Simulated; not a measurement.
```xyz
50
Lattice="4.1504 0.0000 0.0000 0.0000 4.1504 0.0000 0.0000 0.0000 41.8841" Properties=species:S:1:pos:R:3 pbc="T T T"
Sr     0.0000     0.0000     0.4207
O      2.0752     2.0752     0.1151
Hf     2.0752     2.0752     2.2600
O      2.0752     0.0000     2.1385
O      0.0000     2.0752     2.1385
Sr     0.0000     0.0000     4.5362
O      2.0752     2.0752     4.2956
Hf     2.0752     2.0752     6.4445
O      2.0752     0.0000     6.3060
O      0.0000     2.0752     6.3060
Sr     0.0000     0.0000     8.7019
O      2.0752     2.0752     8.4722
Hf     2.0752     2.0752    10.6214
O      2.0752     0.0000    10.4805
O      0.0000     2.0752    10.4805
Sr     0.0000     0.0000    12.8763
O      2.0752     2.0752    12.6482
Hf     2.0752     2.0752    14.7974
O      2.0752     0.0000    14.6562
O      0.0000     2.0752    14.6562
Sr     0.0000     0.0000    17.0520
O      2.0752     2.0752    16.8241
Hf     2.0752     2.0752    18.9732
O      2.0752     0.0000    18.8320
O      0.0000     2.0752    18.8320
Sr     0.0000     0.0000    21.2280
O      2.0752     2.0752    21.0001
Hf     2.0752     2.0752    23.1494
O      2.0752     0.0000    23.0086
O      0.0000     2.0752    23.0086
Sr     0.0000     0.0000    25.4088
O      2.0752     2.0752    25.1759
Hf     2.0752     2.0752    27.3315
O      2.0752     0.0000    27.1960
O      0.0000     2.0752    27.1960
La     0.0000     0.0000    29.7913
O      2.0752     2.0752    29.3392
Sc     2.0752     2.0752    31.5458
O      2.0752     0.0000    31.2119
O      0.0000     2.0752    31.2119
La     0.0000     0.0000    34.0527
O      2.0752     2.0752    33.5405
Sc     2.0752     2.0752    35.7635
O      2.0752     0.0000    35.4519
O      0.0000     2.0752    35.4519
La     0.0000     0.0000    38.2726
O      2.0752     2.0752    37.7617
Sc     2.0752     2.0752    39.9844
O      2.0752     0.0000    39.6699
O      0.0000     2.0752    39.6699
```

The numbers are results of PBE (plane waves to 420 eV, PAW), not measurements. Scalar-relativistic, without spin–orbit coupling. Its k-point mesh 9×9×1, Fermi–Dirac width 0.05 eV.

Question: This cell holds two materials in layers. Name them, and give its main results.

Answer: A (001) superlattice of 7 unit cells of SrHfO3 and 3 of LaScO3 (both in the cubic perovskite type), in-plane lattice that of SrHfO3; the cell holds Sr7O30Hf7La3Sc3 (SrHfO3 and LaScO3 held in this type, which need not be the stable form; untilted, as the cell's symmetry holds it, where a distortion can lie lower; ending in P4mm with a mean c/a of 1.01, so no longer cubic).
* **strain of bulk LaScO3 held on this lattice, in plane and along the normal**: +1.96 %, then -0.87 %
* **band offsets**: not given, since the middle of a layer isn't like its bulk (the averaged potential bends, or planes rumple or pair)
